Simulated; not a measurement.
Structures of equal composition on the (0001) surface of hcp Ti: a layer of Fe in place of the second plane; a layer of Fe in place of the third plane. The slabs share one bottom face, and each structure is named by its start. These are constructed structures in small cells; real faces may alloy, dewet or reconstruct in larger ones, and not all known structures of the face are among them. Slabs of about 12 Å with all that they carry, Fermi-Dirac smearing of 0.1 eV. Bottom of the slabs: a bare face, its two planes held. Relaxed from the named starts with such symmetry as they have, on meshes of like density; energies extrapolated to zero smearing; no spin-orbit coupling, no U. Spin-polarised runs, if any, are marked in brackets, and their order is one that fits the cell; the others ran without spin.

The numbers are results of PBE (plane waves to 420 eV, PAW), not measurements.

### Question
Order them by energy per 1x1 cell (lowest first) at the level PBE.

### Answer
a layer of Fe in place of the second plane (0.000 eV [spin, 0.8 μB a cell]), a layer of Fe in place of the third plane (0.101 eV [spin, 2.2 μB a cell])
